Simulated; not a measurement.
Worked example: self-consistent single point of PdIn (P4mm, 2 atoms in the cell) in the unnamed code

Method: PBE (plane waves, PAW; the unnamed code).

This input was run:

Unnamed-code input:
```yaml
# PdIn
crystal:
  lattice:
    - [3.259750, 0.000000, 0.000000]
    - [0.000000, 3.259750, 0.000000]
    - [0.000000, 0.000000, 3.259750]
  atoms:
    - { symbol: In, position: [0.500000, 0.500000, 0.515339] }
    - { symbol: Pd, position: [0.000000, 0.000000, 0.000000] }
basis:
  ecutwfc: 420.0
kpoints:
  mp_grid:
    grid: [10, 10, 10]
hamiltonian:
  xc: pbe
  pseudopotentials:
    kind: paw
scf:
  occupations:
    method: gaussian
    width: 0.1
output:
  forces: true
  eigenvalues: true
  stress: true
```

Output (repeated stretches shortened):

```
WARN dft: RAYON_NUM_THREADS=1 ignored (pool sized by the plan → 1); use --threads N
Pseudopotentials: kind: paw
Pseudopotential: In, paw, valence charge 13
Pseudopotential: Pd, paw, valence charge 18
Crystal: 2 atoms, lattice volume = 34.638 Å³
Basis set: ecut = 420 eV, 691 PW (Γ), exchange–correlation on 48×48×48 points (8 copies of the dense FFT grid, shifted against one another)
Bands: 20, of which v1, the nominal top of the filled ones, is band 16 counted from 1 (15 counted from 0)
Symmetry: 8 space group operations
Space group: P4mm (ITA 99), of the structure as read, at distance tolerance 3.3e-5 Å
k-points: 126 of 1000 (time reversal used)
Initial density: superposition of atomic densities (neutral atoms: chi_scale 0, normalization atom), corrected by the library's trained network
Initial wavefunctions: pseudopotential atomic-orbital guess
Eigensolver: davidson
Functional: x = pbe(κ = 0.804, μ = 0.2195149727645171), c = pbe(β = 0.06672455060314922)
SCF iter   1: F=—  HF=-12571.642508 eV  |F-HF|=—  |Δ(HF+E_count)|=         —  Δρ=1.53e-3  dr2=7.36e-4  ethr=1.77e-3  ⟨swp⟩=5.7  Hψ=11281  notcnv=0
all-band conjugate gradients solve this SCF's bands
preconditioner: auto → none
SCF iter   2: F=—  HF=-12571.643020 eV  |F-HF|=—  |Δ(HF+E_count)|=   5.12e-4  Δρ=9.90e-4  dr2=3.78e-4  ethr=2.38e-6  ⟨swp⟩=2.7  Hψ=5086  notcnv=0
SCF iter   3: F=—  HF=-12571.643008 eV  |F-HF|=—  |Δ(HF+E_count)|=   1.19e-5  Δρ=2.59e-4  dr2=1.37e-5  ethr=1.22e-6  ⟨swp⟩=2.0  Hψ=3228  notcnv=0
SCF iter   4: F=—  HF=-12571.643012 eV  |F-HF|=—  |Δ(HF+E_count)|=   3.98e-6  Δρ=4.78e-5  dr2=4.26e-7  ethr=4.43e-8  ⟨swp⟩=2.3  Hψ=4252  notcnv=0
iter 5 did not close the SCF: its close was put off for the readings that it lacked (scf_convergence_deferred on its scf_iter line)
SCF iter   5: F=-12571.643012 eV  HF=-12571.643012 eV  |F-HF|=6.02e-10  |Δ(HF+E_count)|=   4.11e-8  Δρ=8.55e-6  dr2=1.35e-8  ethr=1.37e-9  ⟨swp⟩=2.1  Hψ=3289  notcnv=0
SCF iter   6: F=-12571.643012 eV  HF=-12571.643012 eV  |F-HF|=3.91e-9  |Δ(HF+E_count)|=   6.68e-9  Δρ=3.69e-6  dr2=5.28e-9  ethr=4.35e-11  ⟨swp⟩=2.8  Hψ=9676  notcnv=0
SCF 1 converged in 6 iterations: F = -12571.643012 eV  dr2 = 5.28e-9
SCF converged after 6 iterations
Free energy (F): -12571.643012 eV
Harris-Foulkes:  -12571.643012 eV  (|F-HF|=3.91e-9)
Internal energy: -12571.637832 eV  (E = F + TS)
E sigma→0 (E₀):  -12571.640422 eV
Entropy (-TS):   -0.005180 eV (-2.590 meV/atom)
Fermi energy:    17.131352 eV
--- Per-component energies (eV) ---
  E_band       = -137.866666
  E_kinetic    = 760.968508
  E_local      = -2879.576645  (includes V_loc(G=0)·N_el)
  E_nonlocal   = 585.154498
  E_hartree    = 1172.317112
  E_xc         = -385.145132
  E_vxc        = -312.685607  (∫ρ·V_xc dr)
  E_paw        = -7907.417652  (= ΣΔE_a)
  E_vpaw       = -636.363582  (= ΣTr[D̂ρ^β])
  E_aug_tail   = 0.000225  (compensation charges beyond the density's cutoff)
  E_ewald      = -3917.938747
  E_smearing   = -0.005180  (= −TS)
  E_closure    = 0.000000  (closes the sum)
  Σ components = -12571.643012   (vs F -12571.643012, Δ=0.00e0)
--- Forces (eV/Å), atoms counted from 1 ---
  atom   1  In     0.00000000     0.00000000    -0.22185126
  atom   2  Pd     0.00000000     0.00000000     0.22196441
  max |Σ_I F_I| component: 1.13e-4 eV/Å
--- Stress (GPa, compression-positive) ---
        5.573444       0.000000       0.000000
        0.000000       5.573444       0.000000
        0.000000       0.000000       5.452461
  P = ⅓ Tr σ = 5.5331 GPa (55.331 kbar)
  The stress holds the Pulay correction. Without it, at fixed plane waves, as pw.x and ABINIT print it: P = 5.4519 GPa
--- Band table (eV; the first three rows and the last of 126) ---
  k-point 0: bands = ["-67.5698", "-33.3176", "-33.3176", "-33.3167", "2.0065", "2.0067", "2.4288", "2.4295", "2.4295", "6.8422", "13.1131", "13.1154", "14.6855", "14.6855", "14.6856", "21.2426", "21.2426", "21.2550", "26.5475", "27.6381"]
  k-point 1: bands = ["-67.5697", "-33.3199", "-33.3174", "-33.3174", "2.0122", "2.0413", "2.4190", "2.4190", "2.4320", "7.0029", "13.1165", "13.1398", "14.5658", "14.5658", "14.6782", "20.1999", "21.5631", "21.5631", "26.9154", "27.5859"]
  k-point 2: bands = ["-67.5692", "-33.3283", "-33.3168", "-33.3168", "2.0273", "2.1319", "2.3917", "2.3917", "2.4404", "7.4827", "13.1196", "13.1479", "14.2834", "14.2834", "14.6588", "18.3373", "22.4467", "22.4467", "27.0423", "27.4146"]
  k-point 125: bands = ["-67.5650", "-33.3451", "-33.3451", "-33.3442", "2.1500", "2.1502", "2.1502", "2.6484", "2.6489", "12.0489", "12.0548", "12.0548", "15.3079", "15.3089", "16.9779", "20.7638", "20.7638", "20.8062", "21.4414", "21.4815"]
```

The run converged in 6 iterations.

The starting cell has typed, rounded lattice constants, without a prior relaxation at this level. Its lattice was rescaled by up to half a per cent. One atom was moved a little off its site on purpose. Spin polarisation is off. With a pressure of about 6 GPa the cell is away from its equilibrium volume at this level. The unnamed code's pressure includes its estimate of the finite-basis (Pulay) stress.
